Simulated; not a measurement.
**Response to strain in WS2**

Start from WS2 (space group P6_3/mmc, No. 194; a = 3.154 Å, c = 12.141 Å; layered, stacked along the Cartesian z axis). Axes: x lies along a and z along c of the hexagonal cell.

Strains are applied to the cell and any free atomic positions relax.

All numbers come from DFT with PBE-D3(BJ), PAW potentials and a 420 eV plane-wave cutoff, no spin-orbit coupling.

Notes on the quantities. pressure: mean of the normal stresses, compression positive.

```csv
variant,pressure,gap character,volume per atom
base,0.00 GPa,–,17.43 Å³
uniaxial strain ε_xx = +0.60 %,-0.62 GPa,"indirect, Γ → Σ₀–Γ (47 % along)",17.54 Å³
uniaxial strain ε_xx = +1.20 %,-1.23 GPa,"indirect, Γ → k = (0.167, 0.167, 0) in the run's primitive reciprocal basis",17.64 Å³
uniaxial strain ε_xx = +1.80 %,-1.80 GPa,"indirect, Γ → k = (0.167, 0.167, 0) in the run's primitive reciprocal basis",17.75 Å³
uniaxial strain ε_xx = +2.40 %,-2.35 GPa,"indirect, Γ → k = (0.167, 0.167, 0) in the run's primitive reciprocal basis",17.85 Å³
uniaxial strain ε_xx = +3.00 %,-2.89 GPa,"indirect, Γ → k = (0.167, 0.167, 0) in the run's primitive reciprocal basis",17.96 Å³
```

With W present, leaving out spin-orbit coupling can change the band edges. No phonon test of stability was made. Labels are those of the standard path for the cell's own space group.
